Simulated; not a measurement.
**MoSi₂: Pb on a Si site**

Start from a 15-atom supercell of MoSi2 (space group I4/mmm, No. 139; a = 3.2017 Å, c = 7.8186 Å) at its relaxed geometry.

It is then changed as follows: a neutral Pb on a Si site, atoms relaxed at fixed cell, starting from a slightly rattled geometry.

Method: r2SCAN, PAW, cutoff 500 eV, scalar-relativistic without spin-orbit coupling. k-mesh 5×5×5 (Γ-centred); smearing 0.05 eV (Fermi–Dirac).

The pressure goes from zero to 14.2 GPa and the largest displacement of a host atom from its site in the perfect cell is 0.11 Å.

Final structure:

```xyz
15
Lattice="-4.8026 1.6009 3.9093 4.8026 -1.6009 3.9093 1.6009 4.8026 -3.9093" Properties=species:S:1:pos:R:3 pbc="T T T"
Mo    -0.0051     0.0008    -0.1064
Mo    -1.6673     1.6405     3.9497
Mo    -0.0438     3.1412     0.0404
Mo     1.6345     1.6631     3.9497
Mo     3.2580     3.1638     0.0404
Pb    -0.0051     0.0008     2.5558
Si     3.1892    -0.0080     2.6241
Si     0.0038     3.1951     2.6241
Si    -3.2157     3.2100     2.6241
Si     3.2041     3.2115     2.6241
Si    -0.0051     0.0008     5.2472
Si    -1.6879     1.6710     1.2607
Si     4.7283     1.5197     1.2607
Si     1.6651     1.6837     1.2607
Si    -1.5240     4.7342     1.2607
```

The supercell is small and neutral, with no finite-size correction: defects see their images.
